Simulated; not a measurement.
Formation energy of the localised charge states of Si on the Zn site in zinc-blende ZnS (start: the Zn site; 64-site cell, 2×2×2 shifted sampling) against the Fermi level, S-rich (Δμ(Zn) = -1.65 eV, Δμ(Si) = -2.07 eV, bounded by SiS2 (Ibam); only phases computed here count, gases as isolated molecules at 0 K). Computed with PBE, PAW (plane waves to 420 eV).

Charges with a result: +2, +1, 0, −1. Others weren't obtained, and one of them could lie lower, also by skipping a charge.

Cell and caveats: 64-site cell; 2×2×2 shifted k-points; host gap 2.01 eV; charged states image-corrected; not converged in cell size.

Left out: charge −1 (carrier in host band states).

```csv
E_F − E_VBM (eV),q = +2,q = +1,q = 0
0.00,0.08,1.83,3.40
0.25,0.59,2.08,3.40
0.50,1.09,2.34,3.40
0.76,1.60,2.59,3.40
1.01,2.10,2.84,3.40
1.26,2.60,3.09,3.40
1.51,3.11,3.34,3.40
1.76,3.61,3.60,3.40
2.01,4.11,3.85,3.40
```

Crossings of the lowest lines: (+2/0) at 1.66 eV.
